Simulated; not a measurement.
The parent structure is LiCl in the rock salt structure (space group Fm-3m, No. 225; a = 5.150 Å).

Calculations: DFT with PBE, PAW potentials and a 420 eV plane-wave cutoff, spin-orbit coupling left out.

Base values:

The gap character is direct at Γ, the density comes out as 2.06 g/cm³ and the width of the top valence band is 1.08 eV.

Now apply this change: a hydrostatic pressure of 0.7 GPa.

Task: What happens to the gap character?

Result: The gap character is still direct at Γ.

Task: What does the calculation give for the density after the change?

Result: The density rises by 0.04 g/cm³ to 2.10 g/cm³.

Task: Estimate the effect on the width of the top valence band.

Result: The width of the top valence band rises by 0.04 eV to 1.12 eV.

Task: What happens to the mean gap deformation potential ΔEg/Δln V?

Result: The mean gap deformation potential ΔEg/Δln V comes out as -5.7 eV.

Load acts through the strain it causes; cell and atoms are relaxed under it. Stability against distortions was not tested.
